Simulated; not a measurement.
**PbTe under a change: pressure 50 GPa**

Consider PbTe in the rock salt structure (space group Fm-3m, No. 225; a = 6.4420 Å).

Modification: cell and atoms relaxed at a pressure of 50 GPa.

Calculations: Kohn–Sham DFT with the PBEsol functional, run with PAW and 420 eV plane waves, no spin-orbit coupling. k-mesh 9×9×9 (Γ-centred); smearing 0.05 eV (Fermi–Dirac).

```tsv
quantity	base	changed	shift
volume per atom	33.42 Å³	21.76 Å³	-11.655 Å³
density	8.32 g/cm³	12.77 g/cm³	+4.45 g/cm³
lattice parameter a	12.174 bohr	10.552 bohr	-1.622 bohr
shortest interatomic distance	6.087 bohr	5.276 bohr	-0.811 bohr
enthalpy H = E + PV relative to the base's energy	–	+8.03 eV/atom	–
band gap	0.65 eV	zero	–
```

Cost of the whole job for the changed cell (relaxation, final SCF and bands): about 22 core-seconds (a rough figure).

A case with no gap was solved on a k-mesh chosen for an insulator, which is coarse for it. With Pb and Te present, leaving out spin-orbit coupling can change the band edges. Load acts through the strain it causes; cell and atoms are relaxed under it. Whether these cells are dynamically stable was not tested. No other phases were tried under pressure: the rock salt structure was kept, though real PbTe leaves it for other structures well below 50 GPa, so the changed cell is hypothetical. All final runs are without spin polarisation. The zero or small gap of PbTe under pressure 50 GPa can change with the level of theory.
